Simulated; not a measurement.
A computed series for Bi: element substitutions

Base system: Bi in the A7 type structure (space group R-3m, No. 166; a = 4.521 Å, c = 12.028 Å (hexagonal axes); layered).

Each row replaces one element on all its sites; cell and atoms are relaxed.

Level of theory: r2SCAN+rVV10 (PAW; 500 eV plane waves; without spin-orbit coupling).

Base values:

| Item | Result |
|---|---|
| Volume per atom | 35.48 Å³ |

Question: The aim is a volume per atom between 15.72 Å³ and 16.89 Å³. Which of these changes reaches it?
A) Bi → As
B) Bi → Pb
C) Bi → W

Answer: C, Bi → W. It gives 16.21 Å³; Bi → Pb gives 32.28 Å³; Bi → As gives 21.92 Å³. Changes not listed may reach it too

No phonon test of stability was made. As relaxed here, W is a hypothetical phase, not in the database extracts checked. The final runs are not spin-polarised. Pb and W changed shape or symmetry markedly on relaxing and may have left the parent's structure type. This is not the structure that Pb has at room temperature and ambient pressure.
